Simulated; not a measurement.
# As, pressure series

The reference is As in the A7 type structure (space group R-3m, No. 166; layered).

```yaml
crystal:
  lattice:
    - [1.87270, 1.08120, 3.25149]
    - [-1.87270, 1.08120, 3.25149]
    - [0.00000, -2.16240, 3.25149]
  atoms:
    - { symbol: As, position: [0.23274, 0.23274, 0.23274] }
    - { symbol: As, position: [0.76726, 0.76726, 0.76726] }
```

Cell and atoms are relaxed at each pressure.

The values are results of PBEsol-D3(BJ), no spin-orbit coupling, not measurements.

Candidates:
(a) pressure 5 GPa
(b) pressure 7.5 GPa
(c) pressure −2 GPa

Base values:

| Quantity | Value |
|---|---|
| c/a ratio | 2.604 |

Order them by c/a ratio, lowest first.

(b) pressure 7.5 GPa (2.522), (a) pressure 5 GPa (2.542), (c) pressure −2 GPa (2.645)

Load acts through the strain it causes; cell and atoms are relaxed under it. Stability against distortions was not tested. Competing high-pressure phases were not computed.
